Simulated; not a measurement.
Consider this model of amorphous Ti₁₀Al₁₂O₃₈. The frame is taken from the quench, at a set temperature of 300 K (mean kinetic temperature of the stretch 337 K), run with the CHGNet potential and a short-range wall. O atoms were pushed apart under 1.9 Å during the dynamics, to hinder bonds among them. The volume is set by the preparation, not predicted. It is a model cell: composition and starting density were chosen by hand, and all elements were melted together. The stretch lasted under a few ps.

```
Al6Ti5O19
1.0
    9.09797     0.00000     0.00000
    0.00000     9.09797     0.00000
    0.00000     0.00000     9.09797
Ti Al O
10 12 38
Direct
  0.99251   0.24964   0.65009
  0.35426   0.38847   0.56634
  0.92169   0.73513   0.33820
  0.81057   0.99333   0.17180
  0.14610   0.10709   0.13920
  0.38163   0.32551   0.97559
  0.72444   0.40316   0.42779
  0.46523   0.84327   0.61075
  0.69225   0.49280   0.09129
  0.49251   0.99501   0.01884
  0.36478   0.68527   0.95078
  0.92285   0.59806   0.72756
  0.51753   0.21092   0.27262
  0.16850   0.71881   0.52751
  0.99036   0.33841   0.94961
  0.32328   0.81261   0.28440
  0.77697   0.05732   0.80685
  0.03833   0.79243   0.97775
  0.68808   0.07395   0.54691
  0.27910   0.07346   0.50073
  0.61007   0.39334   0.75797
  0.69756   0.74996   0.85166
  0.81507   0.57160   0.30395
  0.25621   0.00620   0.31669
  0.67774   0.20867   0.70989
  0.69763   0.95135   0.95510
  0.65350   0.67132   0.03146
  0.39447   0.81152   0.10649
  0.56971   0.43947   0.55759
  0.37057   0.25951   0.40571
  0.39743   0.34942   0.75863
  0.16305   0.28495   0.01493
  0.67717   0.89711   0.67701
  0.18364   0.21334   0.60022
  0.94274   0.14416   0.17117
  0.17241   0.68834   0.91449
  0.46758   0.72025   0.78120
  0.38027   0.50685   0.03791
  0.92805   0.17644   0.86955
  0.59795   0.34491   0.96011
  0.48073   0.03557   0.53241
  0.25935   0.55587   0.56018
  0.68302   0.20868   0.40864
  0.88282   0.45265   0.05188
  0.79939   0.89972   0.35220
  0.88089   0.07582   0.61884
  0.12484   0.95894   0.02521
  0.90745   0.36390   0.50277
  0.97466   0.69273   0.55114
  0.14648   0.73502   0.33386
  0.24211   0.88931   0.59500
  0.60379   0.39268   0.24360
  0.61801   0.06282   0.18933
  0.42325   0.03311   0.84803
  0.44581   0.75317   0.43278
  0.89759   0.76248   0.84087
  0.39101   0.16831   0.11699
  0.91862   0.81356   0.13757
  0.73975   0.54368   0.77060
  0.01692   0.42639   0.76211
```

Calculation: PBE, scalar-relativistic without spin-orbit coupling (plane waves to 420 eV, PAW). Sampling: the zone centre alone; Fermi-Dirac width 0.02 eV; no spin polarisation.

Problem. What static pressure (without the ions' kinetic part) does the frame have on this sampling and cutoff?

Solution. -1.22 GPa

Problem. What forces act on the atoms?

Solution. 
| atom | Fx | Fy | Fz |
|---|---|---|---|
| Ti1 | -1.55 | -1.02 | -0.41 |
| Ti2 | 0.06 | -0.40 | -0.52 |
| Ti3 | -0.68 | -0.67 | -0.02 |
| Ti4 | -0.51 | -0.49 | 0.53 |
| Ti5 | 0.43 | 0.46 | 0.26 |
| Ti6 | -0.39 | 1.24 | -1.59 |
| Ti7 | 0.34 | 0.71 | -0.58 |
| Ti8 | -0.16 | 0.41 | -0.34 |
| Ti9 | 1.38 | -0.97 | -0.67 |
| Ti10 | -0.82 | -0.49 | -0.53 |
| Al11 | -1.07 | -0.50 | -0.17 |
| Al12 | 0.36 | 0.03 | -0.69 |
| Al13 | 0.35 | 0.82 | 1.49 |
| Al14 | -0.34 | 0.54 | 0.37 |
| Al15 | -0.05 | 0.33 | -0.76 |
| Al16 | -0.38 | 0.68 | 1.14 |
| Al17 | 0.65 | 1.59 | -1.64 |
| Al18 | -1.74 | 0.34 | 0.09 |
| Al19 | -0.41 | -0.11 | 1.28 |
| Al20 | 1.45 | -0.20 | -0.02 |
| Al21 | 0.30 | -1.72 | -0.32 |
| Al22 | -0.71 | -0.22 | -0.52 |
| O23 | -0.37 | 0.48 | 0.68 |
| O24 | -0.84 | -0.08 | -1.26 |
| O25 | -0.65 | -0.10 | 0.64 |
| O26 | 0.62 | -0.05 | 0.22 |
| O27 | -0.72 | 0.95 | -0.89 |
| O28 | 0.48 | 0.80 | -1.24 |
| O29 | -0.23 | 0.39 | 0.15 |
| O30 | 0.14 | 0.05 | -0.49 |
| O31 | 0.43 | 0.31 | 1.67 |
| O32 | 0.92 | -0.59 | 0.56 |
| O33 | -0.64 | -0.26 | 0.23 |
| O34 | 0.21 | -0.09 | -0.16 |
| O35 | 0.80 | -0.64 | 0.62 |
| O36 | 1.89 | -1.10 | -0.35 |
| O37 | 0.70 | -0.10 | 1.67 |
| O38 | -0.32 | 0.15 | -0.08 |
| O39 | -0.50 | -0.65 | -0.69 |
| O40 | 0.04 | 0.40 | -0.41 |
| O41 | 0.20 | -0.25 | 0.08 |
| O42 | 0.08 | -0.68 | 0.18 |
| O43 | -0.32 | -0.95 | -0.49 |
| O44 | -0.38 | 0.21 | 0.07 |
| O45 | 0.01 | 0.48 | 0.86 |
| O46 | 0.92 | -0.23 | -0.46 |
| O47 | 0.78 | 1.17 | -0.05 |
| O48 | -0.18 | -0.09 | 0.43 |
| O49 | -0.15 | -0.59 | 0.79 |
| O50 | 0.03 | -0.10 | -0.76 |
| O51 | 0.66 | 0.05 | 0.02 |
| O52 | -0.73 | -0.28 | 0.70 |
| O53 | 0.09 | -0.29 | -0.34 |
| O54 | 0.47 | -0.10 | 1.55 |
| O55 | -0.23 | 0.40 | -0.46 |
| O56 | 0.43 | -0.13 | 0.13 |
| O57 | -0.22 | -0.04 | -0.11 |
| O58 | 0.67 | -0.47 | -0.53 |
| O59 | -0.58 | 1.11 | -0.24 |
| O60 | -0.05 | 0.59 | 1.39 |
(forces in eV/Å)
